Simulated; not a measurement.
Terminations of the (111) surface of fcc Pt, measured from the surface 'clean 1x1'. Atoms come from or go to: Au: fcc Au, Bi: rhombohedral Bi, Pd: fcc Pd, Pt: fcc Pt, Ru: hcp Ru, Sn: beta tin. ΔE is the energy of forming the row's surface from that one (negative: more stable at these reservoirs); the vacuum level's shift is aligned on the shared bottom. No zero-point or thermal terms. These are constructed structures in small cells; real faces may alloy, dewet or reconstruct in larger ones, and not all known structures of the face are among them. Slabs of about 11 Å with all that they carry, Fermi-Dirac smearing of 0.1 eV. Bottom of the slabs: a bare face, its two planes held. Relaxed from the named starts with such symmetry as they have, on meshes of like density; energies extrapolated to zero smearing; no spin-orbit coupling, no U. Spin-polarised runs, if any, are marked in brackets, and their order is one that fits the cell; the others ran without spin. A dash marks a value that is undefined for that row (no clear gap, or no work function of a gapped slab) or was not read reliably on its mesh.

The numbers are results of PBE (plane waves to 420 eV, PAW), not measurements.

```json
[
 {"surface": "a pseudomorphic layer of Pd in the other hollow", "atoms added per 1x1": "+1 Pd", "ΔE per 1x1 (eV)": "-0.02", "shift of the vacuum level (eV)": "-0.52", "work function (eV)": "5.16"},
 {"surface": "(√3x√3)R30° layer of Bi, one a cell, on the site that continues the host's stacking", "atoms added per 1x1": "+0.333 Bi", "ΔE per 1x1 (eV)": "(withheld)", "shift of the vacuum level (eV)": "-2.13", "work function (eV)": "3.55"},
 {"surface": "a pseudomorphic layer of Sn in the other hollow", "atoms added per 1x1": "+1 Sn", "ΔE per 1x1 (eV)": "(withheld)", "shift of the vacuum level (eV)": "-2.05", "work function (eV)": "3.63"},
 {"surface": "(√3x√3)R30° surface alloy, Au on one Pt site of the top plane", "atoms added per 1x1": "+0.333 Au, -0.333 Pt", "ΔE per 1x1 (eV)": "(withheld)", "shift of the vacuum level (eV)": "-0.10", "work function (eV)": "5.59"},
 {"surface": "a pseudomorphic layer of Ru in the other hollow", "atoms added per 1x1": "+1 Ru", "ΔE per 1x1 (eV)": "(withheld)", "shift of the vacuum level (eV)": "-0.43", "work function (eV)": "5.26"}
]
```

Problem. Some entries are withheld; supply them.

Solution. 
- (√3x√3)R30° layer of Bi, one a cell, on the site that continues the host's stacking, ΔE per 1x1 (eV): -0.53
- a pseudomorphic layer of Sn in the other hollow, ΔE per 1x1 (eV): 0.01
- (√3x√3)R30° surface alloy, Au on one Pt site of the top plane, ΔE per 1x1 (eV): -0.05
- a pseudomorphic layer of Ru in the other hollow, ΔE per 1x1 (eV): 0.84
